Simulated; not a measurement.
## Worked example: self-consistent single point of Fe3Ge (Pm-3m, 4 atoms in the cell) in the unnamed code

Level of theory: LDA (PW92), default PAW files made with PBE (plane waves; the unnamed code).

Input:

Unnamed-code input:
```yaml
# Fe3Ge
crystal:
  lattice:
    - [3.64951800, 0.00000000, 0.00000000]
    - [0.00000000, 3.64951800, 0.00000000]
    - [0.00000000, 0.00000000, 3.64951800]
  atoms:
    - { symbol: Fe, position_ang: [0.00000000, 1.82475900, 1.82475900], spin: 4.0 }
    - { symbol: Fe, position_ang: [1.82475900, 0.00000000, 1.82475900], spin: 4.0 }
    - { symbol: Fe, position_ang: [1.82475900, 1.82475900, 0.00000000], spin: 4.0 }
    - { symbol: Ge, position_ang: [0.00000000, 0.00000000, 0.00000000] }
basis:
  ecutwfc: 420.0 eV
kpoints:
  mp_grid: { grid: [9, 9, 9] }
hamiltonian:
  xc: lda
  pseudopotentials: { kind: paw }
magnetization:
  spin_polarized: true
scf:
  occupations: { method: gaussian, width: 0.1 eV }
output:
  forces: true
  eigenvalues: true
  stress: true
```

Output (repeated stretches shortened):

```
WARN dft: RAYON_NUM_THREADS=1 ignored (pool sized by the plan → 1); use --threads N
Pseudopotentials: kind: paw
Pseudopotential: Fe, paw, valence charge 16
Pseudopotential: Ge, paw, valence charge 14
Crystal: 4 atoms, lattice volume = 48.608 Å³
Basis set: ecut = 420 eV, 949 PW (Γ)
Bands: 45, of which v1, the nominal top of the filled ones, is band 31 counted from 1 (30 counted from 0)
Symmetry: 48 space group operations
Space group: Pm-3m (ITA 221), of the structure as read, at distance tolerance 3.6e-5 Å
Magnetic group: BNS 221.92 (UNI 1594), of the structure as read, at distance tolerance 3.6e-5 Å
k-points: 35 of 729
PAW frozen core: Fe, regenerated for the run's functional, and the local potential with it
PAW frozen core: Ge, regenerated for the run's functional, and the local potential with it
Initial density: superposition of atomic densities (chi_scale 0.1, normalization cell)
Starting moments: Σ|m| = 12 μB on 3 of 4 sites
Initial wavefunctions: pseudopotential atomic-orbital guess
Eigensolver: davidson
Functional: x = slater, c = lda
SCF iter   1: F=—  HF=-17476.357721 eV  |F-HF|=—  |Δ(HF+E_count)|=         —  Δρ=1.96e-1 (↑1.96e-1 ↓1.13e-1)  dr2=3.18e0  dr2_m=1.02e1  M=6.372 μB ∫|m|=6.666 μB  β_m=0.30  ethr=3.10e-3  ⟨swp⟩=6.5  Hψ=11036  notcnv=0  defer=22
Mixer restart at iter 1: flushing history
all-band conjugate gradients solve this SCF's bands
preconditioner: auto → Kerker (q_TF=auto, 2.841 Å⁻¹)
spin=Collinear: Kerker preconditioning applied to the charge; magnetization (m = ρ↑ − ρ↓) channel mixes plain (no charge-response kernel on spin).
SCF iter   2: F=—  HF=-17474.539599 eV  |F-HF|=—  |Δ(HF+E_count)|=    1.82e0  Δρ=1.05e-1 (↑1.05e-1 ↓8.77e-2)  dr2=5.03e-1  dr2_m=4.02e0  M=6.589 μB ∫|m|=6.909 μB  β_m=0.51  ethr=3.10e-3  ⟨swp⟩=2.6  Hψ=4965  notcnv=0  defer=342
SCF iter   3: F=—  HF=-17475.676231 eV  |F-HF|=—  |Δ(HF+E_count)|=    1.14e0  Δρ=3.91e-2 (↑3.91e-2 ↓3.28e-2)  dr2=2.01e-1  dr2_m=5.46e-1  M=6.342 μB ∫|m|=6.690 μB  β_m=0.60  ethr=8.11e-4  ⟨swp⟩=3.3  Hψ=5541  notcnv=0  defer=342
SCF iter   4: F=—  HF=-17475.858469 eV  |F-HF|=—  |Δ(HF+E_count)|=         —  Δρ=9.18e-3 (↑7.00e-3 ↓9.18e-3)  dr2=1.90e-1  dr2_m=1.65e-3  M=6.242 μB ∫|m|=6.614 μB  β_m=0.60  ethr=3.25e-4  ⟨swp⟩=2.1  Hψ=4371  notcnv=0  defer=344
Mixer restart at iter 4: flushing history
SCF iter   5: F=—  HF=-17475.821717 eV  |F-HF|=—  |Δ(HF+E_count)|=   3.68e-2  Δρ=4.73e-3 (↑4.73e-3 ↓3.68e-3)  dr2=3.79e-2  dr2_m=2.68e-3  M=6.220 μB ∫|m|=6.581 μB  β_m=0.71  ethr=3.06e-4  ⟨swp⟩=2.0  Hψ=4326  notcnv=0  defer=350
SCF iter   6: F=—  HF=-17475.808116 eV  |F-HF|=—  |Δ(HF+E_count)|=   1.36e-2  Δρ=2.61e-3 (↑2.61e-3 ↓2.00e-3)  dr2=1.68e-2  dr2_m=1.00e-4  M=6.236 μB ∫|m|=6.597 μB  β_m=0.66  ethr=6.11e-5  ⟨swp⟩=2.2  Hψ=5270  notcnv=0  defer=350
SCF iter   7: F=—  HF=-17475.803974 eV  |F-HF|=—  |Δ(HF+E_count)|=   4.14e-3  Δρ=1.90e-3 (↑1.90e-3 ↓1.83e-3)  dr2=4.19e-3  dr2_m=4.54e-6  M=6.232 μB ∫|m|=6.587 μB  β_m=0.83  ethr=2.71e-5  ⟨swp⟩=2.0  Hψ=4443  notcnv=0  defer=350
SCF iter   8: F=—  HF=-17475.805516 eV  |F-HF|=—  |Δ(HF+E_count)|=   1.54e-3  Δρ=2.68e-4 (↑1.68e-4 ↓2.68e-4)  dr2=8.06e-5  dr2_m=8.94e-6  M=6.244 μB ∫|m|=6.600 μB  β_m=0.91  ethr=6.76e-6  ⟨swp⟩=2.0  Hψ=3997  notcnv=0  defer=350
SCF iter   9: F=—  HF=-17475.805678 eV  |F-HF|=—  |Δ(HF+E_count)|=   1.63e-4  Δρ=1.59e-4 (↑1.01e-4 ↓1.59e-4)  dr2=2.04e-5  dr2_m=1.22e-6  M=6.246 μB ∫|m|=6.603 μB  β_m=0.73  ethr=1.30e-7  ⟨swp⟩=2.1  Hψ=4405  notcnv=0  defer=350
SCF iter  10: F=—  HF=-17475.805672 eV  |F-HF|=—  |Δ(HF+E_count)|=   6.67e-6  Δρ=7.16e-5 (↑5.27e-5 ↓7.16e-5)  dr2=7.32e-6  dr2_m=6.38e-8  M=6.247 μB ∫|m|=6.603 μB  β_m=0.86  ethr=3.30e-8  ⟨swp⟩=2.0  Hψ=3955  notcnv=0  defer=350
SCF iter  11: F=—  HF=-17475.805673 eV  |F-HF|=—  |Δ(HF+E_count)|=   9.41e-7  Δρ=1.34e-5 (↑7.37e-6 ↓1.34e-5)  dr2=2.22e-7  dr2_m=9.70e-9  M=6.247 μB ∫|m|=6.604 μB  β_m=0.93  ethr=1.18e-8  ⟨swp⟩=2.0  Hψ=4065  notcnv=0  defer=350
SCF iter  12: F=—  HF=-17475.805673 eV  |F-HF|=—  |Δ(HF+E_count)|=   5.53e-8  Δρ=8.32e-6 (↑4.66e-6 ↓8.32e-6)  dr2=7.96e-8  dr2_m=1.88e-9  M=6.247 μB ∫|m|=6.604 μB  β_m=0.97  ethr=3.59e-10  ⟨swp⟩=1.8  Hψ=3730  notcnv=0  defer=350
SCF iter  13: F=-17475.805673 eV  HF=-17475.805673 eV  |F-HF|=7.28e-11  |Δ(HF+E_count)|=   2.92e-9  Δρ=3.47e-7 (↑2.49e-7 ↓3.47e-7)  dr2=1.29e-10  dr2_m=1.11e-11  M=6.247 μB ∫|m|=6.604 μB  ethr=1.28e-10  ⟨swp⟩=7.3  Hψ=13279  notcnv=0
SCF 1 converged in 13 iterations: F = -17475.805673 eV  dr2 = 1.29e-10
SCF converged after 13 iterations
Magnetization: 6.2472 μB (34.1236 up, 27.8764 down)
Absolute magnetization: 6.6057 μB (∫|ρ↑−ρ↓|, with the PAW one-centre terms)
Spin contamination: 0.0877 ħ² per cell (⟨S²⟩ above its minimum at these occupations)
Per-site moments (μB) at R_I (Å): [(2.1196299917380657, 1.0644970569182262), (2.1196299917380643, 1.0644970569182262), (2.119629991738062, 1.0644970569182262), (-0.09830827496586339, 1.0644970569182262)]
Free energy (F): -17475.805673 eV
Harris-Foulkes:  -17475.805673 eV  (|F-HF|=7.28e-11)
Internal energy: -17475.787462 eV  (E = F + TS)
E sigma→0 (E₀):  -17475.796567 eV
Entropy (-TS):   -0.018211 eV (-4.553 meV/atom)
Fermi energy:    17.546051 eV
--- Per-component energies (eV) ---
  E_band       = -716.613535
  E_kinetic    = 1167.299296
  E_local      = -8252.404151  (includes V_loc(G=0)·N_el)
  E_nonlocal   = 1093.596334
  E_hartree    = 3506.854053
  E_xc         = -427.118037
  E_vxc        = -520.682993  (∫ρ·V_xc dr)
  E_paw        = -5861.460559  (= ΣΔE_a)
  E_vpaw       = -1218.132730  (= ΣTr[D̂ρ^β])
  E_aug_tail   = 0.002461  (compensation charges beyond the density's cutoff)
  E_ewald      = -8705.669791
  E_core_change = 3.112933  (= ΣΔE_core)
  E_smearing   = -0.018211  (= −TS)
  E_closure    = -0.000000  (closes the sum)
  Σ components = -17475.805673   (vs F -17475.805673, Δ=0.00e0)
--- Forces (eV/Å), atoms counted from 1 ---
  atom   1  Fe     0.00000000     0.00000000     0.00000000
   [... zero for the other atoms too ...]
  max |Σ_I F_I| component: 4.93e-28 eV/Å
--- Stress (GPa, compression-positive) ---
      -17.191561      -0.000000       0.000000
       -0.000000     -17.191561       0.000000
        0.000000       0.000000     -17.191561
  P = ⅓ Tr σ = -17.1916 GPa (-171.916 kbar)
  The stress holds the Pulay correction. Without it, at fixed plane waves, as pw.x and ABINIT print it: P = -17.3321 GPa
--- Band table (eV; the first three rows and the last of 70) ---
  k-point 0 ↑: bands = ["-69.9455", "-69.8879", "-69.8879", "-36.4700", "-36.4700", "-36.4700", "-36.3445", "-36.3445", "-36.3445", "-36.2382", "-36.2382", "-36.2382", "-7.2819", "-7.2819", "-7.2758", "-7.2758", "-7.2758", "5.3251", "12.0289", [...]
  k-point 1 ↑: bands = ["-69.9439", "-69.8894", "-69.8879", "-36.4661", "-36.4661", "-36.4639", "-36.3456", "-36.3456", "-36.3448", "-36.2453", "-36.2411", "-36.2411", "-7.2814", "-7.2796", "-7.2757", "-7.2756", "-7.2756", "5.4546", "12.0759", [...]
  k-point 2 ↑: bands = ["-69.9396", "-69.8937", "-69.8878", "-36.4552", "-36.4552", "-36.4462", "-36.3492", "-36.3492", "-36.3457", "-36.2653", "-36.2484", "-36.2484", "-7.2802", "-7.2755", "-7.2752", "-7.2752", "-7.2739", "5.8280", "11.9245", [...]
  k-point 34 ↓: bands = ["-67.5560", "-67.5541", "-67.5541", "-34.2197", "-34.2176", "-34.2176", "-34.2060", "-34.0076", "-34.0076", "-34.0065", "-33.8968", "-33.8968", "-7.3034", "-7.3034", "-7.3033", "-7.2764", "-7.2764", "8.3622", "13.2623", [...]
```

The run converged in 13 iterations.

The starting cell comes from a database of computed structures (which also holds hypothetical and non-ambient phases and stackings), without a prior relaxation at this level. Its lattice was rescaled by up to half a per cent. The magnetic order is the one reached from the typed start; others were not searched systematically. With a pressure of about -17 GPa the cell is away from its equilibrium volume at this level. The unnamed code's pressure includes its estimate of the finite-basis (Pulay) stress.
